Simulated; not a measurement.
(AlAs)1/(GaAs)17 zinc blende (001) superlattice on Ge

A (001) superlattice of 1 double layers of AlAs and 17 of GaAs (both in the zinc blende type), in-plane lattice that of Ge; the cell holds Al1As18Ga17.

Level of theory: PBE (plane waves to 420 eV, PAW). Scalar-relativistic, without spin–orbit coupling; PBE gaps are too small against experiment. Its k-point mesh 8×8×1, Fermi–Dirac width 0.01 eV.

The period is 51.50 Å, the in-plane lattice vector is 4.078 Å and the strain of bulk AlAs held on this lattice, in plane and along the normal is +0.66 %, then -0.64 %. The strain of bulk GaAs held on this lattice, in plane and along the normal is +0.37 %, then -0.35 % and the PBE gap of the superlattice over the mesh and listed points off it is 0.19 eV.

```
CELL_PARAMETERS angstrom
      4.07765     0.00000     0.00000
      0.00000     4.07765     0.00000
      0.00000     0.00000    51.49669
ATOMIC_POSITIONS crystal
  Al 0.00000 0.00000 0.00000
  As 0.50000 0.00000 0.02751
  Ga 0.50000 0.50000 0.05542
  As 0.00000 0.50000 0.08321
  Ga 0.00000 0.00000 0.11098
  As 0.50000 0.00000 0.13876
  Ga 0.50000 0.50000 0.16655
  As 0.00000 0.50000 0.19434
  Ga 0.00000 0.00000 0.22212
  As 0.50000 0.00000 0.24991
  Ga 0.50000 0.50000 0.27770
  As 0.00000 0.50000 0.30549
  Ga 0.00000 0.00000 0.33328
  As 0.50000 0.00000 0.36106
  Ga 0.50000 0.50000 0.38885
  As 0.00000 0.50000 0.41664
  Ga 0.00000 0.00000 0.44443
  As 0.50000 0.00000 0.47221
  Ga 0.50000 0.50000 0.50000
  As 0.00000 0.50000 0.52779
  Ga 0.00000 0.00000 0.55557
  As 0.50000 0.00000 0.58336
  Ga 0.50000 0.50000 0.61115
  As 0.00000 0.50000 0.63894
  Ga 0.00000 0.00000 0.66672
  As 0.50000 0.00000 0.69451
  Ga 0.50000 0.50000 0.72230
  As 0.00000 0.50000 0.75009
  Ga 0.00000 0.00000 0.77788
  As 0.50000 0.00000 0.80566
  Ga 0.50000 0.50000 0.83345
  As 0.00000 0.50000 0.86124
  Ga 0.00000 0.00000 0.88902
  As 0.50000 0.00000 0.91679
  Ga 0.50000 0.50000 0.94458
  As 0.00000 0.50000 0.97249
```
